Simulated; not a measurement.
Model: Si(100) 2x1 dimer surface, one row of 4 dimers, 5 layers, bottom layer H-capped and fixed, every top atom capped by H; cell 7.7 x 15.3 Å; two neighbouring H replaced by SH; about 5 Å thick over the host's atoms, 24 atoms held; the lower dihydride is canted and the layers over it are shifted sideways by a few tenths of an Å, alike in all states. These are PBE-D3(BJ) (plane waves to 420 eV, PAW) values and carry that method's errors. k mesh 2 x 1 x 1. The slab states were run without spin polarisation. No Hubbard U. A thicker slab, a larger cell or a denser mesh can move such energies by a tenth of an eV or more. All energies are electronic energies at 0 K, without vibrations. Each state was relaxed from one prepared geometry.

One MoF6 a cell is brought to Si(100)-2x1:H with two SH. Relaxed result near the molecule:

| atom | x (Å) | y (Å) | z (Å) |
|---|---|---|---|
| H(60) | 8.839 | 12.154 | 9.018 |
| H(61) | 4.568 | 12.162 | 9.019 |
| Mo(a0) | 6.582 | 11.547 | 11.572 |
| F(a1) | 4.782 | 11.112 | 11.556 |
| F(a2) | 8.386 | 11.983 | 11.562 |
| F(a3) | 6.432 | 12.193 | 13.300 |
| F(a4) | 6.734 | 10.920 | 9.827 |
| F(a5) | 6.180 | 13.230 | 10.897 |
| F(a6) | 6.988 | 9.861 | 12.215 |

Q: What is the adsorption energy against the free MoF6 and the slab before, and how much of it is dispersion?

A: -0.40 eV (negative: bound); the D3 term gives -0.35 eV of it. Its closest contacts to the rest of the cell: F(a4)...H(60) 2.57 Å, F(a2)...H(60) 2.59 Å, F(a4)...H(61) 2.62 Å.
